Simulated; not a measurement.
Adsorption energy and surface dipole of O on monolayer 1H MoS2, one in a 3x3 cell, started over a Mo atom near the height of the top S layer, worked from the runs' numbers; total energies count from the potentials' own zero.

Host crystal: monolayer 1H MoS2, with a band gap (PBE, scalar-relativistic without spin-orbit coupling).

Computed with PBE (plane waves to 420 eV, PAW).

Model: 28-atom slab, 2x2x1 mesh, Fermi-Dirac 0.01 eV, dipole correction, 1 atoms held, the rest relaxed; no symmetry held; spin-polarised, no spin-orbit, no U, no dispersion correction. The starting moment vanished. The O atom moved 0.80 Å sideways and ended 0.48 Å above the mean height of the top S atoms, 1.58 Å from the nearest S and 2.16 Å from a Mo atom. It is one chosen start, not shown to be the lowest state of the adsorbate.

```
quantity                                                            value
----------------------------------------------------------  -------------
slab with the adsorbate                                     -61429.399 eV
clean slab, same cell and mesh                              -60865.332 eV
reference, ½ O2(g)                                            -564.968 eV
area of the cell                                                 79.05 Å²
change of the step from the bottom to the top vacuum level       0.026 eV
```

Q: What is the adsorption energy against this reference?

A: E(slab + adsorbate) − E(slab) − E(reference) = 0.90 eV, so in this state the adsorbate is less stable than in the reference, at a coverage of 1.27 a nm².
